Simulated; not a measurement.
Data:

```
WO3
1.0
    3.75253     0.00000     0.00000
    0.00000     3.75253     0.00000
    0.00000     0.00000     3.75253
W O
1 3
Direct
  0.00000   0.00000   0.00000
  0.00000   0.00000   0.50000
  0.50000   0.00000   0.00000
  0.00000   0.50000   0.00000
```

Level of theory: PBEsol with spin-orbit coupling, rigid bands (plane waves, PAW). Condition of this run: hydrostatic pressure 10 GPa (the target of the relaxation). How the cell was made: cell and atoms relaxed with PBEsol, then loaded as said. This is the ideal cubic perovskite form, held by symmetry; WO3 at room temperature has tilted octahedra and off-centre W.

Problem. What conductivity effective mass do dilute holes have at 300 K?

Solution. 1.92 mₑ.

Problem. Predict the electron conductivity mass (n e² τ/σ) at 300 K, by direction if it differs.

Solution. 0.26 mₑ.

Problem. And the band gap?

Solution. 0.45 eV at this level; semilocal functionals usually fall short of measured gaps, and the distortions of real WO3, absent here, widen its gap further.

Rigid bands, one relaxation time for all states, no polarons.
